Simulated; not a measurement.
**PBE against r2SCAN: IrO2, uniaxial stress, 8 GPa compression along z**

Base system: IrO₂ in the rutile structure (space group P4_2/mnm, No. 136; a = 4.5293 Å, c = 3.1799 Å). Axes: x, y, z lie along a, b, c of the conventional cell.

(Cell as relaxed with PBE.)

Levels (PAW, earlier PAW set): PBE (420 eV, spin-orbit coupling left out); r2SCAN (500 eV, without spin-orbit coupling).

Each level relaxes its own structure.

```
base                      PBE    r2SCAN
-------------------  --------  --------
volume per atom      10.87 Å³  10.61 Å³
lattice parameter a   4.529 Å   4.488 Å
band gap                 zero      zero
```

Modification: uniaxial stress, 8 GPa compression along z, with the cell and atoms free to relax against it.

```csv
quantity,PBE,r2SCAN
shortest interatomic distance,1.976 Å,[?]
energy relative to the base (free energy F),+4.7 meV/atom,[?]
band gap,zero,[?]
```

Question: Given the PBE results, estimate those of r2SCAN.

Answer: 
- shortest interatomic distance, r2SCAN: 1.959 Å
- energy relative to the base (free energy F), r2SCAN: +4.2 meV/atom
- band gap, r2SCAN: zero

PBE's shortest interatomic distance lies 0.017 Å above r2SCAN's (0.9 %); PBE's energy relative to the base lies 0.5 meV/atom above r2SCAN's; the two agree on the band gap. Neither level is exact; r2SCAN is the comparison here, not a measurement.

Without a gap, meshes like the base's 10×10×15 leave anisotropic stresses uncertain by several tenths of a GPa, and small strain energies with them. Load acts through the strain it causes; cell and atoms are relaxed under it. Stability under load was not tested beyond the relaxation. No Hubbard U is applied, and correlation can decide whether such a compound is a metal. The final runs are not spin-polarised.
